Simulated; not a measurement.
Data:

```
CELL_PARAMETERS angstrom
      3.26989     0.00000     0.00000
      1.63494     2.83181     0.00000
      1.63494    -0.94394     2.61801
ATOMIC_POSITIONS crystal
  B  0.00100 0.99950 0.99850
  P  0.49900 0.25050 0.75150
```

No spin polarisation.

Method: PBE, PAW, cutoff 420 eV, no spin-orbit coupling. Γ-centred 12×12×12 mesh, Fermi–Dirac width 0.05 eV.

Task: Predict the pressure, band gap and gap character.

Result: 
* **Pressure (mean of the normal stresses, compression positive)**: -45.5 kbar
* **Band gap**: 1.18 eV
* **Gap character**: indirect, Γ → F–Γ (17 % along)

The cells carry an imposed strain or load. No phonon test of stability was made. The cell was made from BP in the zinc blende structure (space group F-43m, No. 216) by this change: biaxial strain +1.67 %, plane normal [111], relaxed out of plane.
